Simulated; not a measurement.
Magnetic orders in NiO

Consider NiO in the rock salt structure (space group Fm-3m, No. 225; ferromagnetic).

```yaml
crystal:
  lattice:
    - [0.00000, 2.05783, 2.05783]
    - [2.05783, 0.00000, 2.05783]
    - [2.05783, 2.05783, 0.00000]
  atoms:
    - { symbol: O, position: [0.00000, 0.00000, 0.00000] }
    - { symbol: Ni, position: [0.50000, 0.50000, 0.50000] }
```

Each order is relaxed in cell and atoms; arrows give the starting signs on the magnetic atoms, and q is in reciprocal vectors of the primitive cell above.

The values are results of PBEsol, spin-orbit coupling left out, not measurements.

Notes on the quantities. energy relative to the base: σ→0; to 0.01 eV only: unlike meshes or grids.

```tsv
case	energy relative to the base	volume per atom	band gap
base	0.00 eV/atom	8.71 Å³	zero
non-magnetic	+0.01 eV/atom	8.57 Å³	zero
↑↓ start, q = (0, 0, 1/2), 4 atoms	-0.13 eV/atom	8.74 Å³	0.73 eV
↑↓ start, q = (0, 1/2, 1/2), 4 atoms	+0.01 eV/atom	8.59 Å³	zero
```

Other magnetic orders, which the real material may have, were not ruled out. Whether these cells are dynamically stable was not tested. No Hubbard U is applied, and correlation can decide whether such a compound is a metal. Spin-polarised in the final run: base, ↑↓ start, q = (0, 0, 1/2), 4 atoms and ↑↓ start, q = (0, 1/2, 1/2), 4 atoms; the non-magnetic run is not. The moments on Ni ended at 1.02 μB in the ferromagnetic base and ±1.29 μB for q = (0, 0, 1/2), but fell from ±2 to ±0.34 μB for q = (0, 1/2, 1/2), so that row is a nearly non-magnetic state and not the energy of this order with full moments. In its common phase, real NiO is an antiferromagnetic insulator at low temperature.
